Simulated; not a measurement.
# Alloy series in TiB2

Start from TiB$_{2}$ (space group P6/mmm, No. 191; a = 3.032 Å, c = 3.224 Å).

The other end (x = 1) is HfB₂ (space group P6/mmm, No. 191): 9.96 Å³/atom, gap zero.

Hf replaces a fraction x of Ti; each row is one arrangement (x, atoms in the cell, starting space group or random), fully relaxed.

Level of theory: DFT with PBE, PAW potentials and a 420 eV plane-wave cutoff, no spin-orbit coupling.

Notes on the quantities. deviation of the volume from the linear: Vegard-type) interpolation.

| change | shortest interatomic distance | deviation of the volume from the linear | density |
|---|---|---|---|
| base | 1.751 Å | – | 4.50 g/cm³ |
| x(Hf) = 0.25, 12 atoms, P6/mmm | 1.741 Å | +0.4 % | 6.32 g/cm³ |
| x(Hf) = 0.25, 12 atoms, Pmmm | 1.743 Å | +0.4 % | 6.32 g/cm³ |
| x(Hf) = 0.25, 12 atoms, Immm | 1.743 Å | +0.3 % | 6.33 g/cm³ |
| x(Hf) = 0.333, 9 atoms, P6/mmm | 1.733 Å | +0.5 % | 6.90 g/cm³ |
| x(Hf) = 0.5, 12 atoms, Cmcm | 1.785 Å | +0.4 % | 8.03 g/cm³ |
| x(Hf) = 0.5, 12 atoms, C2/m | 1.751 Å | +0.5 % | 8.02 g/cm³ |
| x(Hf) = 0.75, 12 atoms, Pmmm | 1.775 Å | +0.3 % | 9.62 g/cm³ |

Each cell is one ordered arrangement of few atoms, which overstates ordering effects compared with a random alloy. Whether these cells are dynamically stable was not tested. All final runs are without spin polarisation.
